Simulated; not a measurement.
The reference is CdGa2Se4 (space group I-4, No. 82; a = 5.726 Å, c = 10.781 Å). Axes: x, y, z lie along a, b, c of the conventional cell.

Method: DFT with PBEsol, PAW potentials and a 420 eV plane-wave cutoff, no spin-orbit coupling.

Perturbation: the cell is scaled by 0.9850 in all directions; the atoms relax in the strained cell.

**Question.** Predict the stress tensor and what it implies for the stiffness.

**Answer.** Stress of the strained cell less that of the base (GPa, compression positive):
```
   1.82    0.00    0.00
   0.00    1.82    0.00
   0.00    0.00    1.95
```

Then B = −ΔP/(ΔV/V₀) with ΔV/V₀ = -0.0443 gives secant stiffness values (nonlinear terms included at this strain): B (at held cell shape, above the free-shape value) ≈ 42 GPa.

As a check, the harmonic strain energy −½ V₀ Δσ:ε is 6.6 meV/atom; the computed energy rise is 6.2 meV/atom.

No phonon test of stability was made.
